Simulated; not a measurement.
The starting structures come from a database of crystals and need not be the phases stable at ambient conditions.

Crystal: NaCoO₂ (R-3m, not sure to be the ambient phase, 4 atoms a cell, 9.3 Å³ an atom); planes in its conventional cell.

These are PBEsol (plane waves, PAW) values and carry that method's errors.

No gap correction and no spin-orbit coupling; mid-gap values are interpolated between computed energies. Each κ is the smallest found on a mesh of wavevectors in the plane (12×12 for (001), 6×6 for (110)). The true minimum can lie between mesh points, so small differences between the planes aren't resolved.

```tsv
plane	area of the cell (Å²)	mid-gap κ (1/Å)	largest κ in the gap (1/Å)
(001)	7.2	0.31	0.32
(110)	25.7	?	0.31
```

**Question.** The slowest decay can depend on the direction. Supply the withheld values.

**Answer.** 
- (110), mid-gap κ (1/Å): 0.27
